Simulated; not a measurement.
Relaxation of the outer planes of the (110) surface of CoAl in its 1x1 cell (cut with top plane Al + Co, bottom plane Al + Co), outermost plane spacing 2.02 Å in the ideal cut.

Level of theory: PBE (plane waves to 420 eV, PAW).

Set-up: 16 atoms, Al8Co8, 14.1 Å thick at the start; mesh 13x9x1; 0.1 eV smearing; dipole correction on; all atoms relaxed; symmetry of the start imposed; no spin (magnetic order not tried), no spin-orbit, no U.

```
plane    atoms  bulk spacing to the next (Å)  relaxed spacing (Å)  change (%)         rumpling (Å)
-----  -------  ----------------------------  -------------------  ----------  -------------------
1      Co + Al                         2.017                2.036         1.0  0.19 (Al outermost)
2      Co + Al                         2.017                2.012        -0.2  0.03 (Al outermost)
```
